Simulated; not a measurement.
Step 2 of the relaxation of B vacancy + O on the N site + O on the N site + O on the N site in zinc-blende BN, charge +1: positions (Å) and forces (eV/Å). Level of theory: PBE, PAW (plane waves to 420 eV). 2×2×2 shifted k-points, spin-polarised from a moment of 1 μB. The relaxation began from the geometry relaxed at the charge before, with small random moves.

```
63
Lattice="7.2497 0.0000 0.0000 0.0000 0.0000 -7.2497 0.0000 7.2497 0.0000" Properties=species:S:1:pos:R:3:forces:R:3 pbc="T T T"
B      0.0031     1.8210    -1.8245    0.0313   -0.1054    0.0372
B      1.8271     1.8283     0.0068   -0.1716   -0.6585   -0.2365
B      1.8195    -0.0021    -1.8239   -0.1153   -0.1138    0.1050
N      0.9043     2.6826    -0.8928   -0.3003    0.5489   -0.1308
N      0.9053     0.9043    -2.6961   -0.3872   -0.3788   -0.3224
N      2.6978     0.8856    -0.8909    0.0628    0.2801   -0.2577
N      2.7192     2.7120    -2.7222    0.0951    0.1353    0.1147
B     -0.0012     3.6139     0.0065    0.4362    0.3292   -0.4959
B     -0.0129     5.4353    -1.8118    0.7916   -0.1510   -0.3466
B      1.8339     5.4184     0.0061   -0.4908    0.0350   -0.5379
B      1.8186     3.6239    -1.8143   -0.1475   -0.2670   -0.1467
O      0.9642     6.2744    -0.9860    0.2251   -0.1786    0.2516
N      0.9088     4.5221    -2.7339   -0.1911    0.3162    0.4000
N      2.7168     4.5197    -0.9077    0.4435    0.2976   -0.0505
N      2.7165     6.3477    -2.7282    0.2689   -0.1839    0.0678
B      0.0067     0.0088    -3.6522    0.0082   -0.1102    0.8723
B      0.0126     1.8208    -5.4428    0.1396   -0.0387    0.1211
B      1.8185     1.8060    -3.6248   -0.0976    0.2249    0.1406
B      1.8089    -0.0028    -5.4134    0.5654    0.3261   -0.7939
N      0.9110     2.7169    -4.5298   -0.1190    0.1628   -0.0999
O      0.9763     0.9713    -6.2831   -0.0861   -0.0745    0.3455
N      2.7116     0.9001    -4.5247    0.5196   -0.0048   -0.2698
N      2.7118     2.7080    -6.3604    0.7008    0.5109    0.4782
B      0.0043     3.6314    -3.6184    0.3316   -0.3155   -0.3391
B     -0.0143     5.4490    -5.4444    0.8439   -0.3150    0.0117
B      1.8090     5.4384    -3.6324    0.2016   -0.0616    0.0497
B      1.8246     3.6183    -5.4375   -0.3318    0.1226   -0.0997
N      0.9158     6.3664    -4.5447   -0.6819   -0.5345   -0.0036
N      0.9078     4.5362    -6.3631   -0.2134    0.0886    0.3816
N      2.7181     4.5284    -4.5370    0.0128    0.0117    0.0037
N      2.7011     6.3467    -6.3749   -0.0035    0.1329    0.6959
B      3.6230    -0.0117    -0.0201   -0.1278    0.4578    0.4834
B      3.6218     1.8156    -1.8131   -0.0523   -0.2778   -0.1789
B      5.4388     1.8334    -0.0284   -0.3005   -0.5621    0.3418
B      5.4237     0.0030    -1.8235    0.0190    0.2285   -0.1441
N      4.5313     2.7130    -0.9107   -0.0529    0.5678   -0.1064
N      4.5317     0.8989    -2.7315   -0.0409    0.1850   -0.0142
O      6.2651     0.9759    -0.9866    0.1312    0.0073   -0.0044
N      6.3627     2.7241    -2.7303   -0.5350    0.0093    0.1893
B      3.6283     3.6306    -0.0083   -0.1625   -0.4529   -0.1143
B      3.6404     5.4440    -1.8197   -0.5049   -0.0703    0.0083
B      5.4501     5.4466     0.0018   -0.3106   -0.0996   -0.5172
B      5.4384     3.6371    -1.8240    0.1627   -0.2422    0.1021
N      4.5296     6.3754    -0.9078    0.5491   -0.8703   -0.0690
N      4.5290     4.5292    -2.7202    0.1810    0.1347    0.0026
N      6.3652     4.5482    -0.9102   -0.4554   -0.2962    0.3253
N      6.3476     6.3449    -2.6926    0.2162    0.5190   -0.5584
B      3.6307    -0.0031    -3.6346   -0.2991    0.1998    0.1674
B      3.6343     1.8120    -5.4455   -0.2085   -0.2638   -0.0663
B      5.4432     1.8131    -3.6351    0.1198   -0.0696   -0.0362
B      5.4494     0.0003    -5.4726   -0.2689    0.4794    0.6701
N      4.5340     2.7140    -4.5396    0.0423    0.0324    0.0653
N      4.5422     0.8927    -6.3628    0.0701    0.3927   -0.1816
N      6.3710     0.9009    -4.5529   -0.4482    0.0855   -0.1370
N      6.3673     2.6965    -6.3779   -0.3817    0.1207    0.6073
B      3.6245     3.6249    -3.6266   -0.0296   -0.0874   -0.0363
B      3.6208     5.4316    -5.4386   -0.1137   -0.0269   -0.1017
B      5.4427     5.4403    -3.6212   -0.2843   -0.1694    0.0652
B      5.4330     3.6246    -5.4333    0.1644   -0.2823   -0.2032
N      4.5138     6.3310    -4.5242    0.3899    0.1034   -0.2084
N      4.5225     4.5129    -6.3453    0.0670    0.2546    0.0935
N      6.3418     4.5211    -4.5189   -0.0979    0.1199   -0.1555
N      6.2274     6.2349    -6.2333    0.2213   -0.1592   -0.2335
```

The cell's energy here lies 0.22 eV above the relaxed end, reached after 4 steps.
